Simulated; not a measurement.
## HfSiO4 with two functionals, Si → Sn

Start from HfSiO$_{4}$ (space group I4_1/amd, No. 141; a = 6.645 Å, c = 6.014 Å).

(Cell as relaxed with PBE.)

Levels (PAW): PBE (420 eV, without spin-orbit coupling); r2SCAN (500 eV, without spin-orbit coupling).

Each level relaxes its own structure.

| base | PBE | r2SCAN |
|---|---|---|
| volume per atom | 11.07 Å³ | 10.78 Å³ |
| lattice parameter a | 664.5 pm | 658.2 pm |

It is then changed as follows: full substitution Si → Sn; the structure is relaxed again.

```tsv
quantity	PBE	r2SCAN
c/a ratio	1.006	(withheld)
shortest interatomic distance	195.6 pm	(withheld)
```

Question: Given the PBE results, estimate those of r2SCAN.

Answer: 
- c/a ratio, r2SCAN: 1.009
- shortest interatomic distance, r2SCAN: 193.3 pm

PBE's c/a ratio lies 0.003 below r2SCAN's; PBE's shortest interatomic distance lies 2.25 pm above r2SCAN's (1.2 %). Neither level is exact; r2SCAN is the comparison here, not a measurement.

Whether these cells are dynamically stable was not tested. As relaxed here, HfSnO4 is a hypothetical phase, not in the database extracts checked.
